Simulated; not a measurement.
Starting structure for OH on the 1x1 (111) surface of fcc Ni, ferromagnetic, one in a 1x1 cell, started at the site 'bridge Ni-Ni (span 2.5 Å)'.

```xyz
6
Lattice="2.4886 0.0000 0.0000 -1.2443 2.1552 0.0000 0.0000 0.0000 25.5000" Properties=species:S:1:pos:R:3 pbc="T T T"
Ni     0.0000     1.4368     9.7295
Ni     1.2443     0.7184    11.7361
Ni     0.0000     0.0000    13.7639
Ni     0.0000     1.4368    15.7705
O      0.6221     0.3592    17.2505
H      1.1721     0.3592    18.0505
```

Level of theory: PBE (plane waves to 420 eV, PAW).

Model: 6-atom slab, 6.0 Å thick at the start under the adsorbate (thin: gaps and levels are the slab's own), 14x14x1 mesh, Fermi-Dirac 0.1 eV, dipole correction, 2 atoms held, the rest relaxed; no symmetry held; spin-polarised, no spin-orbit, no U, no dispersion correction. Held atoms (counted from 1): 1, 2.

### Question
Which atoms move most when this structure relaxes, how far, and what energy is gained?

### Answer
the energy falls by 0.47 eV. The run ends with a moment of 3.1 μB a cell. At the end it is bonded to 2 Ni. In PBE it is, or lies within 0.03 eV of, the lowest of the starts that converged. Moves over a fifth of the largest (Å, atoms counted from 1):

```json
[
 {"atom": "H6", "Δx": "0.19", "Δy": "0.42", "Δz": "-0.31"}
]
```

Path of the relaxation:

```
step  E − E_final (eV)  largest force component (eV/Å)
----  ----------------  ------------------------------
1                0.475                           0.838
2                0.242                           1.269
3                0.047                           0.698
4                0.004                           0.296
5                0.003                           0.347
6                0.000                           0.037
7                0.000                           0.008
```
